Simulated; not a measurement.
## Cubic anti-perovskite Mn3GeN: response to strain

Take Mn3GeN in the anti-perovskite structure (space group Pm-3m, No. 221; a = 3.716 Å; ferromagnetic; an idealised cubic cell of a known nitride, which is tetragonally distorted at room temperature) as the base. Axes: x, y, z lie along the cube axes.

Strains are applied to the cell and any free atomic positions relax; under biaxial strain the out-of-plane vector relaxes too; under stress the whole cell relaxes.

Level of theory: PBEsol (plane waves to 420 eV, PAW, no spin-orbit coupling).

Notes on the quantities. energy relative to the base: free energy F.

| case | largest site moment | energy relative to the base | space group |
|---|---|---|---|
| base | 0.65 μB | 0 meV/atom | Pm-3m (No. 221) |
| biaxial strain +2.31 %, plane normal [001], relaxed out of plane | 0.92 μB | +18 meV/atom | P4/mmm (No. 123) |
| isotropic strain −0.81 % | 0.61 μB | +5.2 meV/atom | Pm-3m (No. 221) |
| uniaxial strain ε_zz = −3.76 % | 0.78 μB | +26 meV/atom | P4/mmm (No. 123) |
| uniaxial stress, 8 GPa compression along z | 0.77 μB | +4.1 meV/atom | P4/mmm (No. 123) |

All rows are for a low-moment ferromagnetic state. The real nitride is antiferromagnetic, with larger Mn moments and a clearly larger cell, so these values describe this state and not the real material. Other magnetic orders were not compared. Without a gap, meshes like the base's 13×13×13 leave anisotropic stresses uncertain by several tenths of a GPa, and small strain energies with them. Beyond what the load breaks, stability against distortions was not tested.

The program is a quantum-chemistry and plane-wave code.
